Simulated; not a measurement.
A set of related cells and their size of the site moment on Co.

Cell A: CoC16 (Cm), 17 atoms in the cell; this is a structure built by hand that this text hasn't matched to a measured one; spin state with PBE: net moment 1.2 μB a cell, k-point mesh 8×8×5 on the run's own vectors.
```xyz
17
Lattice="-4.2917 2.4772 -0.0127 -4.2917 -2.4772 -0.0127 -1.4096 0.0000 6.8176" Properties=species:S:1:pos:R:3 pbc="T T T"
C      0.0053     0.0000     0.0451
C     -1.4163     0.0000     0.0492
C     -8.5906     0.0000     3.5159
C     -1.4284     0.0000     3.5283
C     -2.1316    -1.2341     0.0519
C     -3.5677    -1.2341     0.0386
C     -6.4354     1.2431     3.5082
C     -3.5798    -1.2340     3.5247
C     -2.1316     1.2341     0.0519
C     -3.5677     1.2341     0.0386
C     -6.4354    -1.2431     3.5082
C     -3.5798     1.2340     3.5247
C     -4.2764     0.0000     0.0389
C     -5.7042     0.0000     0.0429
C     -4.2885     0.0000     3.5188
C     -5.7167     0.0000     3.5060
Co    -7.0290     0.0000     1.7714
```

Cell B: CoC6 (Amm2), 7 atoms in the cell; this is a structure built by hand that this text hasn't matched to a measured one; spin state with PBE: net moment 1.0 μB a cell, k-point mesh 10×10×10 on the run's own vectors.
```xyz
7
Lattice="3.4910 0.0000 0.0000 0.0000 3.7417 2.1729 0.0000 -3.7417 2.1729" Properties=species:S:1:pos:R:3 pbc="T T T"
C      0.0000     0.0000     4.3277
C      0.0000    -1.2585     3.5824
C      0.0000    -1.2399     2.1310
C      0.0000    -2.4832     1.4095
C      0.0000     1.2399     2.1310
C      0.0000     0.0000     1.4171
Co     1.7455     0.0000     3.1853
```

Computed with an electronic-structure code (plane waves, PAW), the program's default PAW set, cutoff 420 eV, 500 eV for r2SCAN. The structures are at rest with PBE+D3(BJ); other levels are single points on them. HSE06 runs on coarser k-point meshes. Some cells are metallic or hold partly filled levels, where a hybrid on a coarse mesh is less sure. Neutral cells; Fermi-Dirac smearing of at most 0.05 eV in the solids, energies taken to zero width. The lattices are those relaxed with PBE+D3(BJ), so at other levels the solids can be strained, which adds to the spread. Larger cells are relaxed on a coarser mesh till forces fall under 0.03 eV/Å, which some starts already meet. No structure search was made; lower ones may exist. Spin states are those reached from the starting moments, not proven ground states. A dispersion term ran beside these levels; it doesn't touch the electrons. Spin density integrated in a sphere around each atom; mean over the atoms, with the range where they differ.

Values (μB):

```json
[
 {"cell": "A", "PBE": "1.16", "r2SCAN": "1.50", "HSE06": "1.81"},
 {"cell": "B", "PBE": "0.98", "r2SCAN": "1.19", "HSE06": "1.22"}
]
```

With PBE the value of A exceeds that of B by 0.18 μB. With r2SCAN the value of A exceeds that of B by 0.31 μB. With HSE06 the value of A exceeds that of B by 0.59 μB.

The program is a first-principles code.
